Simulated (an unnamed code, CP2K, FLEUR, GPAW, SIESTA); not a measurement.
Code comparison for NiSi2 (P1, 3 atoms in the cell)

Self-consistent single point, at a second geometry (atoms moved at random). First geometry:

```xyz
3
Lattice="0.0000 2.7050 2.7050 2.7050 0.0000 2.7050 2.7050 2.7050 0.0000" Properties=species:S:1:pos:R:3 pbc="T T T"
Si     1.3525     1.3525     1.3525
Si     4.0575     4.0575     4.0575
Ni     0.0000     0.0000     0.0000
```

Second geometry:
```
NiSi2
1.0
    0.00000     2.70500     2.70500
    2.70500     0.00000     2.70500
    2.70500     2.70500     0.00000
Si Ni
2 1
Direct
  0.25921   0.23670   0.23196
  0.74395   0.77221   0.74261
  0.99683   0.99109   0.02543
```

Shared settings, as the unnamed code writes them: kpoints.mp_grid.grid = 11 11 11; scf.occupations.method = fermi_dirac; scf.occupations.width = 0.136 eV. Potentials and cutoffs stand in the table.

```csv
code,model,ΔF from the first geometry (meV/atom),pressure (GPa),largest force (eV/Å),cutoff
FLEUR,"PBE, all-electron FLAPW (FLEUR), scalar-relativistic valence",43.2,–,1.267,Kmax 4 1/bohr
SIESTA,"GGA PBE, numerical atomic orbitals DZP, PseudoDojo PBE standard norm-conserving potentials (rewritten from UPF to PSML)",42.6,3.55,1.256,grid 400 Ry
GPAW,"PBE, GPAW PAW datasets PBE (gpaw-data 1.0.1)",43.5,5.99,1.284,800 eV
CP2K,"PBE, GPW, DZVP-MOLOPT-SR-GTH basis, GTH-PBE potentials (GTH_POTENTIALS)",42.9,4.89,1.247,grid 600 Ry
unnamed code,"PBE, default PAW files",41.7,4.66,1.228,default
```

Size of the force on each atom (eV/Å): Sizes of forces hide their directions.

```tsv
code	Si1	Si2	Ni3
FLEUR	1.149	0.855	1.267
SIESTA	1.123	0.845	1.256
GPAW	1.142	0.852	1.284
CP2K	1.123	0.838	1.247
unnamed code	1.097	0.819	1.228
```

A dash marks a value that a program does not give, or that is left out as unsure.

On the unnamed code's run: spin polarisation is off.

The spread over the programs that give each value: ΔF from the first geometry within 1.8 meV/atom; pressure within 2.44 GPa; largest force within 0.056 eV/Å.

SIESTA and CP2K use small atom-centred bases, whose incompleteness enters pressures, forces and empty levels differently from a plane-wave cutoff. FLEUR treats all electrons, but the usual bases taken here (sphere radii, linearisation, local orbitals, empty states) were not tested for convergence, so the values are no reference for the others. The unnamed code's pressure is given at a fixed set of plane waves, as the other plane-wave codes print theirs; with its correction for the finite basis it is 4.71 GPa. In the pressure, SIESTA (by 1.77) lies more than 1 GPa from the median of the plane-wave programs.

The starting cell has typed, rounded lattice constants, without a prior relaxation at this level. For this run, on top of that: atoms moved at random.

Keys are those of the unnamed code.
